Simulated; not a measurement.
Functionals compared on the (111) surface of tetragonal CuAl2 in its 1x1 cell (cut with top plane 2 Al, bottom plane 2 Al), outermost plane spacing 0.59 Å in the ideal cut (one of several cuts of this face), with 2 Al a cell over the bulk's ratio, in the program (plane waves, PAW). The structure was relaxed with PBE; the other rows are single points on it. Cutoff 420 eV (500 eV for r2SCAN).

Model: 38-atom slab, Al26Cu12, 9.7 Å thick at the start (thin: gaps and levels are the slab's own), 6x6x1 mesh, Fermi-Dirac 0.1 eV, dipole correction, all atoms relaxed; symmetry of the start imposed; no spin, no spin-orbit, no U. These notes are the PBE run's.

```csv
functional,work function of the top face (eV),rough cost of the single point
PBE,4.21,–
LDA,4.40,roughly 7 core-minutes
PBEsol,?,around 7 core-minutes (rough)
RPBE,4.13,around 7 core-minutes (rough)
r2SCAN,4.27,roughly 14 core-minutes
```

Fill in the missing entries.


- PBEsol, work function of the top face (eV): 4.27

The program is a first-principles code.
